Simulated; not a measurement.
A structure of (AlN)1/(GaN)13 zinc blende (001) superlattice on SiC (AlN and GaN held in this type, which need not be the stable form) off equilibrium:

```yaml
crystal:
  lattice:
    - [3.09705, 0.00000, 0.00000]
    - [0.00000, 3.09705, 0.00000]
    - [0.00000, 0.00000, 32.55391]
  atoms:
    - { symbol: Al, position: [0.00000, 0.00000, 0.00000] }
    - { symbol: N, position: [0.50000, 0.00000, 0.03390] }
    - { symbol: Ga, position: [0.50000, 0.50000, 0.06975] }
    - { symbol: N, position: [0.00000, 0.50000, 0.10560] }
    - { symbol: Ga, position: [0.00000, 0.00000, 0.14146] }
    - { symbol: N, position: [0.50000, 0.00000, 0.17731] }
    - { symbol: Ga, position: [0.50000, 0.50000, 0.21317] }
    - { symbol: N, position: [0.00000, 0.50000, 0.24902] }
    - { symbol: Ga, position: [0.00000, 0.00000, 0.28488] }
    - { symbol: N, position: [0.50000, 0.00000, 0.32073] }
    - { symbol: Ga, position: [0.50000, 0.50000, 0.35658] }
    - { symbol: N, position: [0.00000, 0.50000, 0.39244] }
    - { symbol: Ga, position: [0.00000, 0.00000, 0.42829] }
    - { symbol: N, position: [0.50000, 0.00000, 0.46415] }
    - { symbol: Ga, position: [0.50000, 0.50000, 0.50000] }
    - { symbol: N, position: [0.00000, 0.50000, 0.53585] }
    - { symbol: Ga, position: [0.00000, 0.00000, 0.57171] }
    - { symbol: N, position: [0.50000, 0.00000, 0.60756] }
    - { symbol: Ga, position: [0.50000, 0.50000, 0.64342] }
    - { symbol: N, position: [0.00000, 0.50000, 0.67927] }
    - { symbol: Ga, position: [0.00000, 0.00000, 0.71512] }
    - { symbol: N, position: [0.50000, 0.00000, 0.75098] }
    - { symbol: Ga, position: [0.50000, 0.50000, 0.78683] }
    - { symbol: N, position: [0.00000, 0.50000, 0.82269] }
    - { symbol: Ga, position: [0.00000, 0.00000, 0.85854] }
    - { symbol: N, position: [0.50000, 0.00000, 0.89440] }
    - { symbol: Ga, position: [0.50000, 0.50000, 0.93025] }
    - { symbol: N, position: [0.00000, 0.50000, 0.96610] }
```

Calculation: PBE (plane waves to 420 eV, PAW). Spin–orbit coupling is left out. Its k-point mesh 8×8×1, Fermi–Dirac width 0.01 eV.

Question: What forces act on the atoms (eV/Å, in the order given), and what is the pressure?

Answer: 
```tsv
atom	Fx	Fy	Fz
Al1	0.000	0.000	0.000
N2	0.000	0.000	-0.454
Ga3	0.000	0.000	0.108
N4	0.000	0.000	0.022
Ga5	0.000	0.000	-0.002
N6	0.000	0.000	-0.001
Ga7	0.000	0.000	0.000
N8	0.000	0.000	0.000
Ga9	0.000	0.000	0.000
N10	0.000	0.000	0.000
Ga11	0.000	0.000	0.000
N12	0.000	0.000	0.000
Ga13	0.000	0.000	0.000
N14	0.000	0.000	0.000
Ga15	0.000	0.000	0.000
N16	0.000	0.000	0.000
Ga17	0.000	0.000	0.000
N18	0.000	0.000	0.000
Ga19	0.000	0.000	0.000
N20	0.000	0.000	0.000
Ga21	0.000	0.000	0.000
N22	0.000	0.000	0.000
Ga23	0.000	0.000	0.000
N24	0.000	0.000	0.001
Ga25	0.000	0.000	0.002
N26	0.000	0.000	-0.022
Ga27	0.000	0.000	-0.108
N28	0.000	0.000	0.454
```

Pressure: 8.67 GPa.
